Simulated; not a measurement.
**Stackings of TiSe2 on PtS2**

Shifts are of the upper layer in fractions of its own cell; each row is held in its registry by symmetry or ends near it. The vacuum step is the top level less the bottom one. Sheets (PtS2 octahedral (1T); TiSe2 octahedral (1T); layers strained to one cell).

Calculation: PBE+D3(BJ) (plane waves to 420 eV, PAW). No spin–orbit coupling; the runs are not spin-polarised. A dipole correction is on.

| registry and contact | space group | spacing (Å) | energy over the lowest (meV/Å²) | vacuum step (eV) |
|---|---|---|---|---|
| antiparallel, no shift; facing Se atop S | P3m1 | 3.48 | 13.4 | +0.21 |
| antiparallel, shifted by (1/3,2/3); facing atoms over hollows or bridges | P3m1 | 2.83 | 3.7 | -0.18 |
| antiparallel, shifted by (2/3,1/3); facing atoms over hollows or bridges | P3m1 | 2.83 | 3.0 | +0.05 |
| parallel, no shift; facing atoms over hollows or bridges | P3m1 | 2.64 | 0.0 | -0.03 |
| parallel, shifted by (1/3,2/3); facing atoms over hollows or bridges | P3m1 | 2.96 | 5.6 | 0.00 |
| parallel, shifted by (2/3,1/3); facing Se atop S | P3m1 | 3.47 | 13.3 | +0.17 |
